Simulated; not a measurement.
The parent structure is CdTe in the rock salt structure (space group Fm-3m, No. 225; a = 6.000 Å; relaxed with 0.1 eV smearing). Axes: x, y, z lie along the cube axes.

The values are results of PBEsol (plane waves to 420 eV, PAW, no spin-orbit coupling), not measurements.

Before the change:

- Volume per atom: 27.01 Å³

Now apply this change: biaxial strain −0.26 %, plane normal [001], relaxed out of plane (Cartesian); in-plane vectors clamped, the third vector and the atoms free.

Problem. Predict the new volume per atom, in-plane stress and energy relative to the base.

Solution. The volume per atom falls by 0.10 Å³ to 26.91 Å³; the mean in-plane stress (compression positive) amounts to +0.3 GPa; the energy stays essentially unchanged.

No phonon test of stability was made. All final runs are without spin polarisation. This is not the structure that CdTe has at room temperature and ambient pressure.

The program is an electronic-structure code.
